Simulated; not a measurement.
The reference is CsPbBr₃ in the cubic perovskite structure (space group Pm-3m, No. 221; a = 5.938 Å).

Levels (PAW): r2SCAN (500 eV, no SOC); HSE06 (420 eV, scalar-relativistic without spin-orbit coupling).

The geometry is relaxed with r2SCAN.

| Item | Value |
|---|---|
| r2SCAN band gap | 2.03 eV |

What does HSE06 give at this geometry for the band gap?

The band gap goes up by 0.230 eV (2.03 eV → 2.27 eV).

Single points use the geometry relaxed with r2SCAN. HSE06 gaps are upper bounds (no full band path). Spin-orbit coupling, missing from the scalar runs, can matter with Pb. No phonon test of stability was made. Many cubic perovskites are stable only at high temperature; tilts and polar distortions were not tested. This is not the structure that CsPbBr3 has at room temperature and ambient pressure.
